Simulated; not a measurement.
Start from MoS2 in the 3R-MoS2 type structure (space group R3m, No. 160; a = 3.116 Å, c = 17.356 Å (hexagonal axes); layered, stacked along the Cartesian z axis).

Levels (PAW): PBEsol-D3(BJ) (420 eV, no spin-orbit coupling); r2SCAN (500 eV, no spin-orbit coupling); HSE06 (420 eV, no spin-orbit coupling).

One geometry, relaxed with PBEsol-D3(BJ), under each level:

```csv
level,band gap,lowest conduction level above the VBM at special points,hole mass
PBEsol-D3(BJ),0.50 eV,S₂ 0.90 eV; S₀ 0.90 eV; H₂ 0.95 eV; H₀ 0.95 eV,"1.1 mₑ along k, 0.46 mₑ across (at T)"
r2SCAN,0.65 eV,S₂ 0.99 eV; S₀ 0.99 eV; H₂ 1.03 eV; H₀ 1.03 eV,"1.0 mₑ along k, 0.45 mₑ across (at T)"
HSE06,1.05 eV,S₂ 1.37 eV; S₀ 1.37 eV; H₂ 1.41 eV; Γ 2.48 eV,–
```

Single points use the geometry relaxed with PBEsol-D3(BJ). HSE06 was sampled on its mesh, a few special points and the semilocal edge points, so its gap is an upper bound. Masses are band curvatures over ±0.01 Å⁻¹ around the edge. Along k means along the line from Γ to the band edge. Stability against distortions was not tested.
